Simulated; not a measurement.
The parent structure is CrI3 in the BiI3 type structure (space group R-3, No. 148; ferromagnetic; layered, stacked along the Cartesian z axis).

```yaml
crystal:
  lattice:
    - [3.44603, 1.98957, 6.63251]
    - [-3.44603, 1.98957, 6.63251]
    - [0.00000, -3.97914, 6.63251]
  atoms:
    - { symbol: Cr, position: [0.33372, 0.33372, 0.33372] }
    - { symbol: Cr, position: [0.66628, 0.66628, 0.66628] }
    - { symbol: I, position: [0.07722, 0.72781, 0.43067] }
    - { symbol: I, position: [0.43067, 0.07722, 0.72781] }
    - { symbol: I, position: [0.72781, 0.43067, 0.07722] }
    - { symbol: I, position: [0.92278, 0.27219, 0.56933] }
    - { symbol: I, position: [0.56933, 0.92278, 0.27219] }
    - { symbol: I, position: [0.27219, 0.56933, 0.92278] }
```

Cartesian axes are those of the cell as printed.

Computed with r2SCAN+rVV10/PAW, no SOC.

Before the change:

The band gap is 1.32 eV. The volume per atom is 34.11 Å³ and the smallest direct gap comes out as 1.45 eV. The gap character is indirect, Γ → T.

Perturbation: biaxial strain −4.09 %, plane normal [001], relaxed out of plane (Cartesian); in-plane vectors clamped, the third vector and the atoms free.

**Question.** How does this affect the band gap?

**Answer.** The band gap falls by 0.206 eV to 1.12 eV.

**Question.** Predict the new volume per atom.

**Answer.** The volume per atom decreases by 2.10 Å³ to 32.01 Å³.

**Question.** Estimate the effect on the smallest direct gap.

**Answer.** The smallest direct gap drops by 0.204 eV to 1.24 eV.

**Question.** Predict the new gap character.

**Answer.** The gap character changes from indirect, Γ → T to indirect, from Γ to a point of the 6 × 6 × 6 k-mesh away from both Γ and T.

Other magnetic orders, which the real material may have, were not ruled out. With I present, leaving out spin-orbit coupling can change the band edges. Stability against distortions was not tested.
